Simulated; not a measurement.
## Effect of x(Si) = 0.5, 12 atoms, Pm on MoS2

Start from MoS₂ in the 3R-MoS2 type structure (space group R3m, No. 160; a = 3.116 Å, c = 17.356 Å (hexagonal axes); layered, stacked along the Cartesian z axis).

The other end (x = 1) is MoSi2 (space group R3m, No. 160; a hypothetical phase, not in the database extracts checked; no longer layered, since the gap between the layers closed on relaxation and left evenly spaced, close-packed planes with 12 neighbours per atom): 13.81 Å³/atom, gap zero; this end may not be an ambient phase.

Modification: Si replaces 50.0 % of the S, ordered in a cell of 12 atoms (starting symmetry Pm) and fully relaxed.

Level of theory: Kohn–Sham DFT with the PBEsol-D3(BJ) functional, run with PAW and 420 eV plane waves, no SOC. k-mesh 8×15×5 (Γ-centred); smearing 0.05 eV (Fermi–Dirac), for the changed cell.

Volume per atom: 14.99 Å³ (base 16.21 Å³)
Band gap: zero (base 0.50 eV)
Mixing energy: +0.11 eV/atom (to 0.01 eV only: unlike meshes or grids) (against an end that may be hypothetical)
Deviation of the volume from the linear (Vegard-type) interpolation: -0.1 %

Cost of the whole job for the changed cell (relaxation, final SCF and bands): roughly 30 core-minutes.

Each cell is one ordered arrangement of few atoms, which overstates ordering effects compared with a random alloy. Stability against distortions was not tested. The final runs are not spin-polarised. The D3 term's C6 switches between coordination references near this geometry, which can add small steps to energies.
